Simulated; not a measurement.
For α-quartz-type GeO2 (metastable phase), PBE-D4 (plane waves, PAW) gives:

```
Property                  Result
------------------  ------------
lattice constant a       4.970 Å
c axis length            5.712 Å
cohesive energy     5.09 eV/atom
```

Q: What does HSE06 (PAW) give for the same quantities?

A: 
- lattice constant a: 5.063 Å (grows by 1.9 %)
- lattice parameter c: 5.700 Å (falls by 0.2 %)
- cohesive energy: 4.74 eV/atom (decreases by 0.35 eV/atom)

For comparison: lattice constant a 4.987 Å (measured, temperature not stated, not corrected to a static lattice; as tabulated in Saito and Ono (2011), arXiv:1008.4998); lattice parameter c 5.652 Å (measured, temperature not stated, not corrected to a static lattice; as tabulated in Saito and Ono (2011), arXiv:1008.4998).

Changes are worked out from the printed values.

Unless a cell is named, each level is at its own relaxed cell (PBE-D4 13.57, HSE06 14.06 Å³/atom).

The program's density-functional and Hartree–Fock values are scalar-relativistic unless marked +SOC, with PAW data made under PBE.
